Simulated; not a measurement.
System: CsCl-type TiCo. Method: PBE (plane waves, PAW).

Input file:

Input:
```yaml
crystal:
  lattice:
    - [2.971848683, 0.0, 0.0]
    - [0.0, 2.971848683, 0.0]
    - [0.0, 0.0, 2.971848683]
  atoms:
    - { symbol: Ti, position: [0.0, 0.0, 0.0] }
    - { symbol: Co, position: [0.5, 0.5, 0.5] }
basis:
  ecutwfc: 520
  ecutrho_ratio: 4
  xc_grid: 2
kpoints:
  mp_grid: { grid: [18, 18, 18] }
hamiltonian:
  xc: pbe
  dispersion: none
  pseudopotentials: { kind: paw }
scf:
  occupations: { method: fermi_dirac, width: 0.05 }
  convergence: { dr2_threshold: 0.0000000002 }
output:
  forces: true
  stress: true
  eigenvalues: true
```

Excerpt of the program's output:

```
Crystal: 2 atoms, lattice volume = 26.247 Å³
Basis set: ecut = 520 eV, 739 PW (Γ), exchange–correlation on 48×48×48 points (8 copies of the dense FFT grid, shifted against one another)
Bands: 19, of which v1, the nominal top of the filled ones, is band 15 counted from 1 (14 counted from 0)
Symmetry: 48 space group operations
Space group: Pm-3m (ITA 221), of the structure as read, at distance tolerance 3.0e-5 Å
k-points: 220 of 5832
Functional: x = pbe(κ = 0.804, μ = 0.2195149727645171), c = pbe(β = 0.06672455060314922)
SCF iter   1: F=—  HF=-7626.592721 eV  |F-HF|=—  |Δ(HF+E_count)|=         —  Δρ=4.23e-3  dr2=2.75e-3
SCF iter   2: F=—  HF=-7626.592990 eV  |F-HF|=—  |Δ(HF+E_count)|=   2.69e-4  Δρ=4.10e-3  dr2=4.04e-3
  ...
SCF iter   7: F=—  HF=-7626.592844 eV  |F-HF|=—  |Δ(HF+E_count)|=   1.90e-9  Δρ=1.34e-6  dr2=2.73e-10
SCF iter   8: F=-7626.592844 eV  HF=-7626.592844 eV  |F-HF|=1.00e-11  |Δ(HF+E_count)|=  5.82e-11  Δρ=2.66e-7  dr2=1.01e-11
SCF 1 converged in 8 iterations: F = -7626.592844 eV  dr2 = 1.01e-11
SCF converged after 8 iterations
Free energy (F): -7626.592844 eV
Internal energy: -7626.569076 eV  (E = F + TS)
E sigma→0 (E₀):  -7626.580960 eV
Fermi energy:    16.909809 eV
--- Forces (eV/Å), atoms counted from 1 ---
  atom   1  Ti    -0.00000000     0.00000000     0.00000000
  atom   2  Co     0.00000000    -0.00000000    -0.00000000
--- Stress (GPa, compression-positive) ---
       -0.000470       0.000000       0.000000
        0.000000      -0.000470       0.000000
        0.000000       0.000000      -0.000470
  P = ⅓ Tr σ = -0.0005 GPa (-0.005 kbar)
```
